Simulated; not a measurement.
Here is the system:

End structure of the (112) (indexed on the two-atom tetragonal cell) surface of TiAl in its 1x1 cell (cut with top plane Al + Ti, bottom plane Al + Ti), outermost plane spacing 1.43 Å in the ideal cut:

```xyz
16
Lattice="3.9959 0.0000 0.0000 0.0000 5.7016 0.0000 0.0000 0.0000 26.0000" Properties=species:S:1:pos:R:3 pbc="T T T"
Al     1.9979     1.3623     8.0059
Ti     1.9979     4.2348     8.1157
Al     0.0000     2.7872     9.3562
Ti     0.0000     5.6023     9.4943
Al     1.9979     4.2151    10.8752
Ti     1.9979     1.3918    10.8247
Al     0.0000     5.6158    12.3103
Ti     0.0000     2.7780    12.2746
Al     1.9979     1.2843    13.6897
Ti     1.9979     4.1221    13.7254
Al     0.0000     2.6850    15.1248
Ti     0.0000     5.5083    15.1753
Al     1.9979     4.1130    16.6438
Ti     1.9979     1.2978    16.5057
Al     0.0000     5.5378    17.9941
Ti     0.0000     2.6653    17.8843
```

Slab: 16 atoms, Al8Ti8, 10.0 Å thick at the start (thin: gaps and levels are the slab's own); k 10x7x1, smearing 0.1 eV, dipole-corrected; all atoms relaxed; symmetry of the start imposed; no spin, no spin-orbit, no U.

Task: Give the surface energy (mean of both faces) at the level PBE.

Result: 2.06 J/m²

Task: Predict the work function of the top face from PBE.

Result: 3.91 eV
